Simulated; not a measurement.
Start from TiZnO3 (space group R-3, No. 148; a cell from a computed database, its experimental status unchecked).

```yaml
crystal:
  lattice:
    - [2.53037, 1.46091, 4.60759]
    - [-2.53037, 1.46091, 4.60759]
    - [0.00000, -2.92182, 4.60759]
  atoms:
    - { symbol: Ti, position: [0.85401, 0.85401, 0.85401] }
    - { symbol: Ti, position: [0.14599, 0.14599, 0.14599] }
    - { symbol: Zn, position: [0.63934, 0.63934, 0.63934] }
    - { symbol: Zn, position: [0.36066, 0.36066, 0.36066] }
    - { symbol: O, position: [0.22552, 0.56246, 0.94950] }
    - { symbol: O, position: [0.77448, 0.43754, 0.05050] }
    - { symbol: O, position: [0.56246, 0.94950, 0.22552] }
    - { symbol: O, position: [0.43754, 0.05050, 0.77448] }
    - { symbol: O, position: [0.94950, 0.22552, 0.56246] }
    - { symbol: O, position: [0.05050, 0.77448, 0.43754] }
```

Cartesian axes are those of the cell as printed.

Computed with Kohn–Sham DFT with the PBEsol functional, run with PAW and 420 eV plane waves, without spin-orbit coupling.

Base values:

| Quantity | Value |
|---|---|
| Gap character | indirect, k = (0.125, -1/4, 1/4) in the run's primitive reciprocal basis → k = (0.125, 1/4, -1/4) in the run's primitive reciprocal basis |

One thing is altered: tensile biaxial strain of 0.31 % in the plane normal to [001], as in epitaxy on a mismatched substrate; the out-of-plane cell vector and the atoms relax.

Task: Predict the new out-of-plane strain and gap character.

Result: The out-of-plane strain amounts to -0.28 %; the gap stays indirect, with both band edges at the same k-points as before, up to symmetry, on the 8 × 8 × 8 mesh.

No phonon test of stability was made. The final runs are not spin-polarised.
